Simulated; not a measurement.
# One structure in several materials: (11-20) film, 6 layers, bare, biaxial strain +1.5 %

Computed with PBE (plane waves to 420 eV, PAW).

Model cells with vacuum, each cut from its own PBE crystal and relaxed in the symmetry of the start; in-plane lattice held, smallest surface cell. Spin was allowed only where a name says so.

No spin-orbit coupling.

```
material                                 gap (eV)
---------------------------------------  --------
BN (wurtzite, the less common polytype)       ___
SiC (wurtzite, 2H)                           1.56
AlN (wurtzite)                                ___
GaN (wurtzite)                               1.54
```

Question: Some entries are withheld; supply them.

Answer: 
- BN (wurtzite, the less common polytype), gap (eV): 3.89
- AlN (wurtzite), gap (eV): 2.83
